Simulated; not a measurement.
## Te, pressure series

Take Te (space group P3_121, No. 152; a = 4.6241 Å, c = 5.9034 Å; made of chains) as the base.

Cell and atoms are relaxed at each pressure.

Method: r2SCAN, scalar-relativistic without spin-orbit coupling.

| variant | shortest interatomic distance | band gap | density |
|---|---|---|---|
| base | 2.827 Å | 0.55 eV | 5.81 g/cm³ |
| pressure −1 GPa | 2.784 Å | 1.04 eV | 4.89 g/cm³ |
| pressure 0.3 GPa | 2.833 Å | 0.47 eV | 5.94 g/cm³ |
| pressure 0.7 GPa | 2.839 Å | 0.40 eV | 6.08 g/cm³ |
| pressure 1.5 GPa | 2.851 Å | 0.30 eV | 6.32 g/cm³ |
| pressure 7.5 GPa | 2.874 Å | zero | 7.26 g/cm³ |
| pressure 10 GPa | 2.876 Å | zero | 7.53 g/cm³ |

A case with no gap was solved on a k-mesh chosen for an insulator, which is coarse for it. Spin-orbit coupling, missing from the scalar runs, can matter with Te. Load acts through the strain it causes; cell and atoms are relaxed under it. Whether these cells are dynamically stable was not tested. No other phases were tried under pressure. No dispersion term is included, though the crystal is made of layers, chains or molecules, so its spacings can come out too wide. Real tellurium leaves this trigonal structure for other, metallic phases well below 7.5 GPa, so the rows at 7.5 and 10 GPa describe a hypothetical trigonal cell.
